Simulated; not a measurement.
A periodic model of amorphous Al$_{28}$O$_{44}$Si:

```
Al28O44Si
1.0
    9.58971    -0.40214    -0.10582
   -0.40214     9.36107    -0.03057
   -0.10582    -0.03057     9.01846
Al O Si
28 44 1
Direct
  0.45002   0.18048   0.76715
  0.78606   0.59448   0.22171
  0.05504   0.18425   0.15553
  0.34473   0.12406   0.34608
  0.81969   0.05498   0.28761
  0.47683   0.51303   0.66848
  0.88698   0.88681   0.71407
  0.63227   0.33877   0.42032
  0.17386   0.32846   0.66804
  0.38041   0.59205   0.01485
  0.51823   0.80175   0.76554
  0.96488   0.57294   0.67573
  0.74899   0.67413   0.88696
  0.22837   0.74788   0.82911
  0.04991   0.05556   0.50993
  0.91593   0.34478   0.43853
  0.14999   0.05491   0.84672
  0.67737   0.69463   0.51437
  0.03060   0.84067   0.08273
  0.72506   0.35635   0.76722
  0.10272   0.56200   0.14790
  0.19587   0.58953   0.49482
  0.33274   0.37907   0.23984
  0.67409   0.03953   0.55504
  0.38187   0.92563   0.54179
  0.96645   0.32439   0.92216
  0.62735   0.80401   0.13415
  0.68604   0.04861   0.93510
  0.13037   0.67962   0.67290
  0.83179   0.51678   0.82188
  0.04810   0.98692   0.69321
  0.17413   0.79251   0.21388
  0.01162   0.51297   0.48894
  0.98635   0.99325   0.18606
  0.53857   0.35870   0.75510
  0.23149   0.20676   0.22142
  0.67715   0.14257   0.38768
  0.05994   0.24356   0.53275
  0.86803   0.98764   0.47367
  0.03369   0.38672   0.09537
  0.39743   0.63914   0.82350
  0.89784   0.80673   0.89938
  0.61670   0.84304   0.92846
  0.71270   0.98633   0.13212
  0.78865   0.24248   0.90588
  0.35345   0.87838   0.73198
  0.16731   0.89430   0.94275
  0.75114   0.00754   0.73928
  0.04954   0.41032   0.77058
  0.41961   0.95990   0.31262
  0.41073   0.42916   0.07867
  0.70461   0.73604   0.31695
  0.51955   0.10424   0.91760
  0.85287   0.72112   0.60787
  0.57434   0.85280   0.56036
  0.77186   0.32717   0.58004
  0.68017   0.62653   0.06213
  0.62397   0.65183   0.72668
  0.92984   0.21907   0.29078
  0.29844   0.46154   0.59745
  0.57372   0.51995   0.49513
  0.44956   0.29117   0.36099
  0.04937   0.16028   0.95480
  0.49228   0.09679   0.59547
  0.22191   0.51482   0.29904
  0.32133   0.74448   0.44853
  0.19907   0.62175   0.98875
  0.77340   0.43307   0.31794
  0.26558   0.19559   0.76616
  0.95142   0.66062   0.15410
  0.43914   0.73591   0.15319
  0.23069   0.02970   0.47516
  0.33134   0.80451   0.27292
```

Methods: PBE, scalar-relativistic without spin-orbit coupling; r2SCAN, scalar-relativistic without spin-orbit coupling; HSE06, scalar-relativistic without spin-orbit coupling. Neutral PBE cell, which sets geometry, pressure and energy: sampling: a 2×2×2 Γ-centred mesh; Fermi-Dirac width 0.02 eV; no spin polarisation. Exact exchange is cut at the faces of this 9 Å cell, which leaves hybrid gaps a finite-size error.

It comes from a melt-quench run on a machine-learned potential (CHGNet), relaxed afterwards by DFT. O atoms were pushed apart during the dynamics, to hinder bonds among them. The hot cell started wider than the set density and was brought back towards it in steps. It is the lowest in DFT energy of 2 quenches. It is a model cell: composition and starting density were chosen by hand, and all elements were melted together. No dispersion term was used. Cooling ran many orders faster than in experiment, which tends to leave more defects and strain. Values belong to this one cell and scatter from quench to quench. The volume was held where the preparation left it and the shape relaxed.

Task: Give the pressure, the energy against reference phases and the spacing of the highest filled and lowest empty levels.

Result: 
| Item | Value |
|---|---|
| Pressure on a 2×2×2 Γ-centred mesh | 1.26 GPa |
| Largest force and stress component on that mesh (the relaxation ran on the zone centre alone) | 0.03 eV/Å and 1.3 GPa |
| Energy relative to corundum + alpha cristobalite (lowest mix at this level among the phases computed, not always the ambient ones) | 0.161 eV/atom |
| Level gap on a 2×2×2 Γ-centred mesh (PBE) | 3.55 eV |
| Level gap at the zone centre (PBE) | 3.55 eV |
| Level gap at the zone centre (r2SCAN) | 4.19 eV |
| Level gap at the zone centre (HSE06) | 5.26 eV |
| Distance between the nearest levels spread over more than a fifth of the atoms or a third of the atoms of their main element (six at least) (PBE, zone centre) | 4.23 eV |

Task: At PBE and the zone centre, how localised are the states just below and above the Fermi level (participation number: the atoms over which a state spreads)?

Result: The highest filled state is spread over 3.0 atoms' worth, largest on O53, with weights by element (charge in smoothed Voronoi cells) O 0.95, Al 0.05, Si 0.00. The lowest empty state is spread over 69.8 atoms' worth, largest on Al15, with weights by element (charge in smoothed Voronoi cells) O 0.60, Al 0.39, Si 0.01.

At PBE the levels at the filled edge of the gap are localised (band-tail or defect states), and the nearest spread-out levels lie 4.2 eV apart at the zone centre.

Cut-offs for bonds: Al-Al 2.66 Å, Al-O 2.48 Å, Al-Si 2.55 Å, O-O 1.58 Å, O-Si 2.12 Å, Si-Si 2.60 Å. Two cations that share two anions don't count as bonded, nor two that share one unless they lie closer than Al-Al 2.59 Å, Al-Si 2.48 Å, Si-Si 2.38 Å.

Added carriers, by PBE, scalar-relativistic without spin-orbit coupling on the zone centre alone. Charged cells keep the cell fixed and stand in a uniform background, with no image correction, at a width of 0.01 eV; where the count is odd the moment is locked at 1 μB, unless the neutral cell bore moments. Each starts from the undistorted neutral geometry alone. PBE's self-interaction favours spread-out carriers, so it can miss traps that a hybrid finds.

Task: What happens at PBE when the cell takes an extra electron and the atoms relax?

Result: Relaxation lowers the charged cell by 0.01 eV. The largest moves are O51 0.02 Å, O60 0.01 Å, O68 0.01 Å, Al24 0.01 Å. The level that holds the added charge spreads over 69.5 atoms' worth, most on Al15 (weight 0.02): a carrier spread over the cell. No bond crosses its cut-off with a change of over 0.15 Å (metal-metal contacts aside). Made neutral again at that geometry, the cell lies +0.01 eV from the neutral start.

Task: What happens at PBE when the cell takes a hole and the atoms relax?

Result: Relaxation lowers the charged cell by 0.15 eV. The largest moves are O56 0.08 Å, O43 0.08 Å, O32 0.07 Å, Al8 0.05 Å. The level that was emptied spreads over 8.2 atoms' worth, most on O37 (weight 0.26): a partly localised carrier. No bond crosses its cut-off with a change of over 0.15 Å (metal-metal contacts aside). Made neutral again at that geometry, the cell lies +0.23 eV from the neutral start.
